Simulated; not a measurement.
Start of a relaxation of (HgSe)2/(AgI)10 zinc blende (110) superlattice on AgI (AgI held in this type, which need not be the stable form):

```yaml
crystal:
  lattice:
    - [4.68640, 0.00000, 0.00000]
    - [0.00000, 6.62737, 0.00000]
    - [0.00000, 0.00000, 27.68647]
  atoms:
    - { symbol: Hg, position: [0.00000, 0.00000, 0.00000] }
    - { symbol: Se, position: [0.50000, 0.25000, 0.00000] }
    - { symbol: Hg, position: [0.50000, 0.50000, 0.07683] }
    - { symbol: Se, position: [0.00000, 0.75000, 0.07683] }
    - { symbol: Ag, position: [0.00000, 0.00000, 0.15757] }
    - { symbol: I, position: [0.50000, 0.25000, 0.15757] }
    - { symbol: Ag, position: [0.50000, 0.50000, 0.24220] }
    - { symbol: I, position: [0.00000, 0.75000, 0.24220] }
    - { symbol: Ag, position: [0.00000, 0.00000, 0.32683] }
    - { symbol: I, position: [0.50000, 0.25000, 0.32683] }
    - { symbol: Ag, position: [0.50000, 0.50000, 0.41147] }
    - { symbol: I, position: [0.00000, 0.75000, 0.41147] }
    - { symbol: Ag, position: [0.00000, 0.00000, 0.49610] }
    - { symbol: I, position: [0.50000, 0.25000, 0.49610] }
    - { symbol: Ag, position: [0.50000, 0.50000, 0.58073] }
    - { symbol: I, position: [0.00000, 0.75000, 0.58073] }
    - { symbol: Ag, position: [0.00000, 0.00000, 0.66537] }
    - { symbol: I, position: [0.50000, 0.25000, 0.66537] }
    - { symbol: Ag, position: [0.50000, 0.50000, 0.75000] }
    - { symbol: I, position: [0.00000, 0.75000, 0.75000] }
    - { symbol: Ag, position: [0.00000, 0.00000, 0.83463] }
    - { symbol: I, position: [0.50000, 0.25000, 0.83463] }
    - { symbol: Ag, position: [0.50000, 0.50000, 0.91927] }
    - { symbol: I, position: [0.00000, 0.75000, 0.91927] }
```

Method: PBE (plane waves to 420 eV, PAW). No spin–orbit coupling. Its k-point mesh 7×5×1, Fermi–Dirac width 0.01 eV.

Held fixed: cell quantities a, b, angles; free forces relaxed under 0.02 eV/Å.

Question: What does it relax into, and how much energy is released?

Answer: The energy falls by 0.514 eV, and the end has space group Pmn2_1, which the start had and the run cannot lower.

```yaml
crystal:
  lattice:
    - [4.68640, 0.00000, 0.00000]
    - [0.00000, 6.62737, 0.00000]
    - [0.00000, 0.00000, 27.66963]
  atoms:
    - { symbol: Hg, position: [0.00000, 0.04430, 0.01379] }
    - { symbol: Se, position: [0.50000, 0.24819, 0.99756] }
    - { symbol: Hg, position: [0.50000, 0.54430, 0.06304] }
    - { symbol: Se, position: [0.00000, 0.74819, 0.07927] }
    - { symbol: Ag, position: [0.00000, 0.99174, 0.15607] }
    - { symbol: I, position: [0.50000, 0.24713, 0.15675] }
    - { symbol: Ag, position: [0.50000, 0.49426, 0.24154] }
    - { symbol: I, position: [0.00000, 0.74569, 0.24216] }
    - { symbol: Ag, position: [0.00000, 0.99617, 0.32672] }
    - { symbol: I, position: [0.50000, 0.24635, 0.32664] }
    - { symbol: Ag, position: [0.50000, 0.49649, 0.41131] }
    - { symbol: I, position: [0.00000, 0.74640, 0.41146] }
    - { symbol: Ag, position: [0.00000, 0.99669, 0.49609] }
    - { symbol: I, position: [0.50000, 0.24660, 0.49604] }
    - { symbol: Ag, position: [0.50000, 0.49669, 0.58074] }
    - { symbol: I, position: [0.00000, 0.74660, 0.58080] }
    - { symbol: Ag, position: [0.00000, 0.99649, 0.66552] }
    - { symbol: I, position: [0.50000, 0.24640, 0.66538] }
    - { symbol: Ag, position: [0.50000, 0.49617, 0.75011] }
    - { symbol: I, position: [0.00000, 0.74635, 0.75019] }
    - { symbol: Ag, position: [0.00000, 0.99426, 0.83529] }
    - { symbol: I, position: [0.50000, 0.24569, 0.83467] }
    - { symbol: Ag, position: [0.50000, 0.49174, 0.92077] }
    - { symbol: I, position: [0.00000, 0.74713, 0.92008] }
```
